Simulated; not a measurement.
The parent structure is GaN in the zinc blende structure (space group F-43m, No. 216; a = 4.549 Å). Axes: x, y, z lie along the cube axes.

All numbers come from Kohn–Sham DFT with the PBE functional, run with PAW and 420 eV plane waves, without spin-orbit coupling.

Before the change:

| Item | Value |
|---|---|
| Volume per atom | 11.76 Å³ |
| Pressure | 0.00 GPa |

Now apply this change: biaxial strain +0.83 %, plane normal [111], relaxed out of plane (Cartesian); in-plane vectors clamped, the third vector and the atoms free.

Q: What happens to the hole mass, volume per atom, pressure and energy relative to the base?

A: The hole mass amounts to 0.12 mₑ out of plane, 1.9 mₑ in plane (at Γ); the volume per atom rises by 0.16 Å³, from 11.76 Å³ to 11.92 Å³; the pressure (mean of the normal stresses, compression positive) goes from zero to -2.19 GPa; the energy rises by 2.0 meV/atom.

The levels and masses belong to the bands next to the band gap. Masses are band curvatures over ±0.01 Å⁻¹ around the edge. Whether these cells are dynamically stable was not tested. This is not the structure that GaN has at room temperature and ambient pressure.
